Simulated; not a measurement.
Step 8 of a relaxation of a melt-quenched model of amorphous Si27N38 on silicon (001). It is a model cell: composition and starting density were chosen by hand.

```
N38Si63
1.0
    7.73575     0.00000     0.00000
    0.00000     7.73575     0.00000
    0.00000     0.00000    25.86171
Si N
63 38
Direct
  0.19758   0.97088   0.99959
  0.24952   0.56629   0.00497
  0.77764   0.01075   0.02269
  0.77654   0.43707   0.01246
  0.02936   0.99462   0.07263
  0.01839   0.48783   0.06511
  0.51715   0.99761   0.06530
  0.50737   0.51624   0.05576
  0.01797   0.25035   0.12207
  0.01148   0.73660   0.11786
  0.49913   0.25988   0.11233
  0.51414   0.74638   0.11677
  0.26979   0.26313   0.17413
  0.25926   0.74632   0.16850
  0.75137   0.23917   0.16772
  0.76090   0.74199   0.17053
  0.24610   0.00043   0.21956
  0.25123   0.51668   0.22725
  0.74242   0.99014   0.22372
  0.76668   0.48649   0.22014
  0.99652   0.98603   0.27560
  0.00555   0.48071   0.27597
  0.48281   0.98945   0.27490
  0.58667   0.48255   0.29079
  0.04120   0.23567   0.33044
  0.02057   0.73257   0.32831
  0.52142   0.22421   0.33008
  0.42301   0.73806   0.32495
  0.28526   0.26946   0.38581
  0.23204   0.75377   0.39521
  0.78202   0.11131   0.35521
  0.77854   0.71442   0.37963
  0.25068   0.02946   0.43974
  0.20835   0.49841   0.44888
  0.85480   0.98129   0.45785
  0.81100   0.59963   0.46515
  0.97476   0.24259   0.61904
  0.16424   0.03658   0.66193
  0.48090   0.98455   0.87032
  0.14905   0.73941   0.73059
  0.96081   0.25249   0.49580
  0.31001   0.26507   0.92949
  0.65498   0.90890   0.77349
  0.88072   0.04825   0.84171
  0.62350   0.53341   0.83574
  0.59302   0.88102   0.95956
  0.45600   0.63855   0.90968
  0.26080   0.06858   0.77939
  0.47557   0.85922   0.60908
  0.54933   0.47012   0.56621
  0.80571   0.57139   0.73211
  0.90020   0.47056   0.86897
  0.27192   0.13867   0.55597
  0.77427   0.47135   0.62295
  0.17376   0.38545   0.71081
  0.94855   0.70672   0.94893
  0.14788   0.78954   0.84726
  0.82528   0.83937   0.65574
  0.48692   0.61978   0.67166
  0.09720   0.44234   0.79968
  0.56717   0.10687   0.52348
  0.93837   0.25040   0.94617
  0.75262   0.75712   0.54732
  0.79092   0.21640   0.99496
  0.66685   0.48899   0.68431
  0.76144   0.93767   0.39845
  0.62187   0.93208   0.56358
  0.96985   0.42348   0.74284
  0.28226   0.58511   0.69926
  0.75137   0.15656   0.49017
  0.38597   0.57423   0.27805
  0.89363   0.48125   0.95138
  0.06399   0.22661   0.55585
  0.58659   0.83820   0.66984
  0.16515   0.26102   0.65753
  0.66979   0.66802   0.78105
  0.93879   0.03026   0.64449
  0.04406   0.09343   0.45597
  0.42044   0.96886   0.00332
  0.14220   0.15735   0.96057
  0.33527   0.80975   0.88382
  0.98175   0.45313   0.46760
  0.32049   0.47995   0.94361
  0.36210   0.04515   0.49829
  0.45951   0.98032   0.80123
  0.61976   0.63726   0.33978
  0.89334   0.23162   0.88196
  0.65350   0.57735   0.51512
  0.14142   0.75687   0.98341
  0.22047   0.95084   0.72083
  0.84489   0.68628   0.60499
  0.09611   0.99619   0.82370
  0.24761   0.29013   0.76931
  0.43468   0.19127   0.88560
  0.44712   0.63138   0.60377
  0.45935   0.26961   0.55903
  0.93094   0.74161   0.70776
  0.98834   0.69018   0.88296
  0.29079   0.98423   0.60776
  0.16608   0.66060   0.79360
  0.87609   0.79834   0.49336
```

Computed with PBE, scalar-relativistic without spin-orbit coupling (plane waves to 420 eV, PAW). Sampling: a 2×2×1 Γ-centred mesh; Fermi-Dirac width 0.05 eV; no spin polarisation.

Task: Predict the force on each atom.

Result: 
```
atom     Fx     Fy     Fz
----  -----  -----  -----
Si1    0.04  -0.01   0.03
Si2   -0.04   0.09  -0.03
Si3    0.03   0.11   0.06
Si4    0.00  -0.03   0.00
Si5   -0.01   0.00   0.01
Si6    0.00   0.00  -0.01
Si7   -0.07   0.00   0.04
Si8    0.00   0.01   0.03
Si9   -0.02   0.01   0.01
Si10  -0.02   0.00   0.01
Si11  -0.02   0.03   0.02
Si12   0.00  -0.01   0.03
Si13   0.00   0.01  -0.02
Si14  -0.01  -0.02  -0.01
Si15   0.01  -0.01  -0.01
Si16   0.00   0.01   0.01
Si17  -0.03   0.03   0.00
Si18  -0.05   0.01  -0.03
Si19  -0.02  -0.02  -0.04
Si20   0.01  -0.01   0.00
Si21  -0.03  -0.01  -0.01
Si22   0.01  -0.01   0.01
Si23  -0.01   0.00   0.00
Si24   0.03   0.00   0.02
Si25  -0.01  -0.03   0.00
Si26   0.00   0.01  -0.02
Si27   0.04  -0.03  -0.04
Si28  -0.05   0.03  -0.04
Si29  -0.02  -0.02   0.00
Si30  -0.02  -0.01   0.01
Si31   0.04   0.19   0.09
Si32  -0.01  -0.05  -0.02
Si33   0.05   0.00   0.00
Si34   0.03   0.00  -0.09
Si35   0.00   0.07   0.02
Si36  -0.05  -0.04   0.01
Si37  -0.03  -0.02   0.04
Si38   0.01  -0.06  -0.05
Si39  -0.08   0.03   0.28
Si40  -0.09  -0.15  -0.07
Si41  -0.01  -0.07   0.00
Si42  -0.31   0.10   0.35
Si43   0.05  -0.18   0.33
Si44   0.10  -0.02   0.12
Si45   0.03   0.03   0.07
Si46   0.04  -0.04  -0.12
Si47   0.04   0.03   0.08
Si48   0.02  -0.01  -0.01
Si49  -0.02  -0.06  -0.18
Si50  -0.01   0.05   0.03
Si51  -0.08   0.08   0.04
Si52  -0.01   0.00   0.03
Si53   0.02  -0.02   0.02
Si54  -0.01   0.06   0.04
Si55   0.04   0.04  -0.01
Si56  -0.05   0.04  -0.05
Si57  -0.09  -0.13  -0.07
Si58  -0.16   0.04   0.07
Si59  -0.01   0.07  -0.13
Si60   0.00   0.06  -0.02
Si61  -0.08   0.00  -0.01
Si62  -0.01  -0.09   0.00
Si63   0.01  -0.05   0.08
N64   -0.04  -0.06  -0.01
N65    0.07   0.03   0.08
N66    0.00  -0.14  -0.05
N67    0.05  -0.02  -0.14
N68   -0.01   0.03  -0.09
N69   -0.02   0.00   0.02
N70    0.13   0.04  -0.01
N71    0.07  -0.01   0.01
N72   -0.01  -0.02  -0.06
N73   -0.03   0.05  -0.01
N74    0.07  -0.03   0.03
N75   -0.02  -0.03   0.03
N76    0.23   0.11  -0.16
N77    0.15  -0.01  -0.03
N78   -0.12  -0.01   0.04
N79    0.02   0.04   0.02
N80   -0.03   0.01  -0.03
N81   -0.04   0.00   0.04
N82   -0.01   0.03  -0.04
N83    0.03   0.02  -0.01
N84    0.01  -0.01  -0.01
N85    0.00   0.22  -0.02
N86    0.02   0.00   0.02
N87   -0.04  -0.02  -0.02
N88    0.12  -0.03  -0.05
N89   -0.08  -0.04   0.00
N90    0.03   0.11   0.09
N91    0.02  -0.03  -0.06
N92    0.12   0.04  -0.04
N93   -0.04  -0.04   0.00
N94    0.31  -0.20  -0.25
N95   -0.13  -0.04  -0.02
N96   -0.01  -0.03  -0.08
N97    0.03   0.05  -0.03
N98    0.05  -0.05   0.04
N99   -0.04   0.01   0.03
N100   0.01   0.02  -0.08
N101   0.03   0.00  -0.04
```
(forces in eV/Å)
